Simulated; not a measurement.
Start of a relaxation of (Mo,Ti) alloy cell MoTi (body-centred cubic start), prepared with a machine-learned potential:

```xyz
16
Lattice="1.5772 -4.7626 -4.7770 4.7708 1.6067 4.7708 -4.7770 -4.7626 1.5772" Properties=species:S:1:pos:R:3 pbc="T T T"
Mo    -1.6147    -7.8946    -1.6147
Ti    -0.0387    -6.4729    -3.2158
Ti    -3.2158    -6.4729    -0.0387
Ti    -1.5761    -4.6374    -1.5761
Mo    -0.0498    -6.3263    -0.0498
Ti     1.6320    -4.8455    -1.5451
Ti    -1.5451    -4.8455     1.6320
Mo    -0.0148    -3.1321    -0.0148
Ti     1.5240    -4.6580     1.5240
Mo     3.2058    -3.1771     0.0287
Ti     0.0237     0.1252     0.0237
Mo     0.0287    -3.1771     3.2058
Mo     1.5501    -1.5638     1.5501
Mo     4.7707    -1.6089     1.5936
Mo     1.5936    -1.6089     4.7707
Ti     3.1239     0.1046     3.1239
```

Calculation: PBE (plane waves to 420 eV, PAW). No spin–orbit coupling; the runs are not spin-polarised. Its k-point mesh 5×6×5, Fermi–Dirac width 0.05 eV.

Held fixed: nothing of the cell; free forces relaxed under 0.03 eV/Å.

What does it relax into, and how much energy is released?

The energy falls by 0.796 eV, and the end has space group P2_1/m, which the start had and the run cannot lower.

```xyz
16
Lattice="1.5793 -4.7787 -4.7553 4.7806 1.5819 4.7806 -4.7553 -4.7787 1.5793" Properties=species:S:1:pos:R:3 pbc="T T T"
Mo    -1.5481    -7.9281    -1.5481
Ti    -0.0414    -6.4560    -3.2086
Ti    -3.2086    -6.4560    -0.0414
Ti    -1.5489    -4.6958    -1.5489
Mo    -0.0472    -6.4619    -0.0472
Ti     1.6117    -4.7218    -1.5556
Ti    -1.5556    -4.7218     1.6117
Mo     0.0399    -3.1493     0.0399
Ti     1.5786    -4.8481     1.5786
Mo     3.2375    -3.1080     0.0702
Ti     0.0391     0.0830     0.0391
Mo     0.0702    -3.1080     3.2375
Mo     1.5408    -1.6832     1.5408
Mo     4.7384    -1.6419     1.5711
Mo     1.5711    -1.6419     4.7384
Ti     3.1666    -0.0694     3.1666
```
